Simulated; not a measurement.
This concerns the energy of one form of Cr over another. The value is E(A) − E(B), in meV per atom.

A: Cr (I4/mmm), 21 atoms in the cell; spin state with PBE: moments up on 9 and down on 10 atoms, net moment 0.0 μB a cell, k-point mesh 16×16×16 on the run's own vectors.
```xyz
21
Lattice="0.0000 -2.8576 0.0000 2.8576 0.0000 0.0000 -1.4288 1.4288 30.0048" Properties=species:S:1:pos:R:3 pbc="T T T"
Cr     0.0000     0.0000     0.0000
Cr     1.4288    -1.4288     1.4325
Cr     0.0000     0.0000     2.8648
Cr     1.4288    -1.4288     4.2968
Cr     0.0000     0.0000     5.7284
Cr     1.4288    -1.4288     7.1593
Cr     0.0000     0.0000     8.5891
Cr     1.4288    -1.4288    10.0175
Cr     0.0000     0.0000    11.4440
Cr     1.4288    -1.4288    12.8686
Cr     0.0000     0.0000    14.2914
Cr     1.4288    -1.4288    15.7134
Cr     0.0000     0.0000    17.1362
Cr     1.4288    -1.4288    18.5608
Cr     0.0000     0.0000    19.9873
Cr     1.4288    -1.4288    21.4157
Cr     0.0000     0.0000    22.8456
Cr     1.4288    -1.4288    24.2764
Cr     0.0000     0.0000    25.7080
Cr     1.4288    -1.4288    27.1400
Cr     0.0000     0.0000    28.5723
```
Directions of the spins with PBE, in the order of the atoms (0 for none): + - + - + - + - + - 0 0 - + - + - + - + -.

B: Cr (bcc, Im-3m), 2 atoms in the cell; spin state with PBE: moments up on 1 and down on 1 atoms, net moment 0.0 μB a cell, k-point mesh 20×20×20 on the run's own vectors.
```xyz
2
Lattice="2.8641 0.0000 0.0000 0.0000 2.8641 0.0000 0.0000 0.0000 2.8641" Properties=species:S:1:pos:R:3 pbc="T T T"
Cr     0.0000     0.0000     0.0000
Cr     1.4320     1.4320     1.4320
```
Directions of the spins with PBE, in the order of the atoms (0 for none): + -.

All numbers come from an electronic-structure code, plane waves with PAW, its PAW set soft_1, cutoff 420 eV. The structures are at rest with PBE. Neutral cells; Fermi-Dirac smearing of at most 0.10 eV in the solids, energies taken to zero width. Larger cells are relaxed from a start prepared with the learned potential CHGNet, on a coarser mesh till forces fall under 0.03 eV/Å, which some starts already meet. A dispersion term (D3(BJ), or D4 for r2SCAN) was computed beside these levels and is taken off wherever the name lacks it. Space groups of crystals are read within 0.01 Å. Static lattices, no vibrational contributions. The structures are the rest points that the relaxations reached, not proven lowest. No search over spin orders was made beyond those shown. Both cells are the bcc lattice: A carries a spin-density wave with one node in its 21 layers, which distorts it slightly, and B plain antiferromagnetic order. The difference is thus magnetic in origin, not one between two crystal structures. The spin orders are those of the cells' starts and needn't be lowest.

Q: Predict the value from PBE.

A: 6 meV/atom for A less B, so Cr (bcc, Im-3m) (B) lies lower.
